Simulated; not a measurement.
# Response to strain in InSb

The parent structure is InSb in the wurtzite structure (space group P6_3mc, No. 186; a cell from a computed database, its experimental status unchecked).

```yaml
crystal:
  lattice:
    - [4.67954, 0.00000, 0.00000]
    - [-2.33977, 4.05260, 0.00000]
    - [0.00000, 0.00000, 7.70003]
  atoms:
    - { symbol: In, position: [0.33333, 0.66667, 0.01215] }
    - { symbol: In, position: [0.66667, 0.33333, 0.51215] }
    - { symbol: Sb, position: [0.33333, 0.66667, 0.63785] }
    - { symbol: Sb, position: [0.66667, 0.33333, 0.13785] }
```

Cartesian axes are those of the cell as printed.

Strains are applied to the cell and any free atomic positions relax; under biaxial strain the out-of-plane vector relaxes too.

Method: Kohn–Sham DFT with the PBE functional, run with PAW and 420 eV plane waves, no SOC, earlier PAW set.

Notes on the quantities. pressure: mean of the normal stresses, compression positive.

```tsv
case	space group	pressure	shortest interatomic distance	band gap
base	P6_3mc (No. 186)	0.0 GPa	2.870 Å	zero
biaxial strain −4.51 %, plane normal [001], relaxed out of plane	P6_3mc (No. 186)	2.9 GPa	2.799 Å	zero
biaxial strain −4.22 %, plane normal [001], relaxed out of plane	P6_3mc (No. 186)	2.6 GPa	2.803 Å	zero
biaxial strain −4.20 %, plane normal [001], relaxed out of plane	P6_3mc (No. 186)	2.6 GPa	2.803 Å	zero
biaxial strain −2.14 %, plane normal [001], relaxed out of plane	P6_3mc (No. 186)	1.3 GPa	2.834 Å	zero
isotropic strain −3.94 %	P6_3mc (No. 186)	5.9 GPa	2.758 Å	0.12 eV
tensor shear ε_xy = −1.93 %	P2_1 (No. 4)	0.0 GPa	2.858 Å	zero
tensor shear ε_yz = −1.86 %	Cm (No. 8)	0.0 GPa	2.860 Å	zero
```

Spin-orbit coupling, missing from the scalar runs, can matter with Sb. Stability against distortions was not tested. The base started in Cmc2_1 and relaxed to P6_3mc at this level. All final runs are without spin polarisation. Gaps under 0.05 eV, about the width of the smearing, are given as zero. This is not the structure that InSb has at room temperature and ambient pressure. A zero or small gap of InSb can be the functional's error rather than a property of the material.
